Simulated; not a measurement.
CdIn2Te4: stress against strain

CdIn2Te4 (I-4, 34.475 Å³/atom and stress up to 0.01 GPa in the relaxed cell, c along z) under a strain ε along c (axis z), the other axes held. PBEsol in a plane-wave DFT program (PAW, default set), 420 eV, 8×8×8 Γ-centred mesh, Fermi-Dirac smearing 0.05 eV; ions are relaxed, or left where forces stay under 0.02 eV/Å, within the symmetry of each cell. Stress is positive for a compressed cell.

Here s stands for strain and y for stress zz.

| strain (%) | stress zz (GPa) |
|---|---|
| -1.50 | 0.61 |
| -0.75 | 0.30 |
| 0.00 | 0.00 |
| 0.75 | -0.29 |
| 1.50 | -0.57 |
| 3.00 | ? |

### Question
Fit y against s with a straight line, and predict the withheld value at s = 3.00.

### Answer
Means: s 0, y 0.010. About the means, the sum of products is -2.2125 and the sum of squares of s is 5.6250; the slope is their ratio. Least squares gives y = 0.010 - 0.3933·s. Residuals (row less fit): 0.010, -0.005, -0.010, -0.005, 0.010; standard error 0.011 (degrees of freedom: 3). The slope gives the elastic constant C33 = 39.3 ± 0.5 GPa (± standard error of the fit, which holds the terms cut off). At the withheld row, y = 0.010 - 0.3933 × 3.00 = -1.170 GPa. The calculation gives -1.12 GPa, 0.050 GPa above the prediction (2.9 % of the range of y in the table). The row lies outside the fitted rows, so this is an extrapolation. From the scatter of the fitted rows alone, a prediction at this place has a standard error of 0.018 GPa, so the miss is 2.8 times that.

A polynomial of degree 2 through the 8 other runs of the series gives -1.12 there, so most of the miss is curvature that the fit leaves out. The start is a measured cell from the literature; how it stands against other phases or cation orders wasn't checked. Spin-orbit coupling is left out, which can shift these values for the heavy elements here. Rows are the converged runs of the series near zero and its far end; series whose fitted rows scatter by over a few per cent of the range, as at a crossing or softening among them, aren't shown in this form, nor equations of state whose B0' disagrees with the runs' pressures. Most that stay on the fit to the last digits aren't either.
